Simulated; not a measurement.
Consider Ta-vacancy pair (Ta on one host Ag site, one Ag site vacant) in fcc Ag, neutral cell. The step: direct exchange of Ta with the vacancy (Ta-vacancy distance between ideal sites 2.93 Å throughout); the atom moves 2.97 Å along (0.00, 0.51, 0.51) of the unit cell; the moving atom starts with neighbours 4 Ag at 2.88, Ag at 2.89, 6 Ag at 2.91 Å and ends with 4 Ag at 2.88, Ag at 2.89, 6 Ag at 2.91 Å. A PBE band (plane-wave PAW, a 2×2×2 k-point mesh shifted by half a step, 32 host sites, 17 SCF runs with any check of the saddle's order, static, no finite-size correction) gives a forward barrier of 1.38 eV. The saddle point's order was not checked, and it lies on a symmetry element of the cell, where a band can be held. Forms of the defect that were not tried may lie lower. The start lies 0.15 eV above the lowest site run (PBE).

Single points at the band's start and saddle point can refine it. Rough cost of one point, in units of the band's mean SCF on the same machine:

```csv
Level,Cost of one point
"PBE, a 4×4×4 k-point mesh shifted by half a step",about 6
"r2SCAN at 500 eV, a 2×2×2 k-point mesh shifted by half a step",under 2
```

Which of these move the barrier by more than 0.1 eV, and how far does each move it?

PBE, a 4×4×4 k-point mesh shifted by half a step: -0.33 eV; r2SCAN at 500 eV, a 2×2×2 k-point mesh shifted by half a step: -0.02 eV. Each functional is compared with PBE at the same k-points.

The program is a quantum-chemistry and plane-wave code.
